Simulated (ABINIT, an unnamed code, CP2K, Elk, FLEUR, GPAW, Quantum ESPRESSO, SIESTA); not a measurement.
**SrTe (Fm-3m, 2 atoms in the cell) computed with different codes at matched settings**

Self-consistent single point.

```
SrTe
1.0
    0.00000     3.39443     3.39443
    3.39443     0.00000     3.39443
    3.39443     3.39443     0.00000
Sr Te
1 1
Direct
  0.00000   0.00000   0.00000
  0.50000   0.50000   0.50000
```

All programs got the same cell, k-point mesh and kind of occupations (some realise fixed ones as a very narrow smearing) (in the unnamed code's words: kpoints.mp_grid.grid = 9 9 9; scf.occupations.method = fixed); potentials, basis and cutoffs are each program's usual ones.

```csv
code,model,pressure (GPa),gap on the mesh (eV),k-points,cutoff
Quantum ESPRESSO,"PBE, PSlibrary ultrasoft (PBE) pseudopotentials",-0.90,1.866,35,45 Ry
GPAW,"PBE, GPAW PAW datasets PBE (gpaw-data 1.0.1)",-0.87,1.904,35,600 eV
Elk,"PBE, all-electron FP-LAPW, Elk's shipped species files, APW+lo basis with extra local orbitals",–,1.887,35,rgkmax 8
FLEUR,"PBE, all-electron FLAPW (FLEUR), scalar-relativistic valence",–,1.886,35,Kmax 3.8 1/bohr
ABINIT,"PBE, PAW (JTH v2.0 PBE PAW)",-0.98,1.867,35,20 Ha
unnamed code,"PBE, default PAW files",-0.96,1.887,35,default
CP2K,"PBE, GPW, DZVP-MOLOPT-SR-GTH basis, GTH-PBE potentials (GTH_POTENTIALS)",-0.84,2.265,365,grid 500 Ry
SIESTA,"GGA PBE, numerical atomic orbitals TZP, PseudoDojo PBE standard norm-conserving potentials (rewritten from UPF to PSML)",1.80,2.421,365,grid 350 Ry
```

A dash marks a value that a program does not give, or that is left out as unsure.

Gaps are read on the mesh.

The spread over the programs that give each value: pressure within 2.78 GPa; gap on the mesh within 0.555 eV.

The starting cell comes from a database of computed structures (which also holds hypothetical and non-ambient phases and stackings), without a prior relaxation at this level. Its lattice was rescaled by a random factor within 2.5 % of one. On the unnamed code's run: Spin-orbit coupling is off.

### Question
Why do the programs differ, and what cannot be compared?

### Answer
Differences of this kind can come from the potentials, where these differ, and from what each basis and cutoff leave unconverged. The valence holds different numbers of electrons (Quantum ESPRESSO 16, GPAW 16, FLEUR 26, ABINIT 16, the unnamed code 26, CP2K 16, SIESTA 26). The zero of total energies and Fermi levels follows the potentials and each program's conventions, so they are not compared here. CP2K and SIESTA use small atom-centred bases, whose incompleteness enters pressures, forces and empty levels differently from a plane-wave cutoff. Elk and FLEUR treat all electrons, but the usual bases taken here (sphere radii, linearisation, local orbitals, empty states) were not tested for convergence, so the values are no reference for the others. The unnamed code's pressure is given at a fixed set of plane waves, as the other plane-wave codes print theirs. The programs reduce the same mesh by symmetry to different extents, which changes the work and not the result. In the pressure, SIESTA (by 2.73) lies more than 1 GPa from the median of the plane-wave programs. In the gap, CP2K (by 0.388) and SIESTA (by 0.544) lie more than 0.12 eV from the median of the plane-wave programs.

Keys are those of the unnamed code.
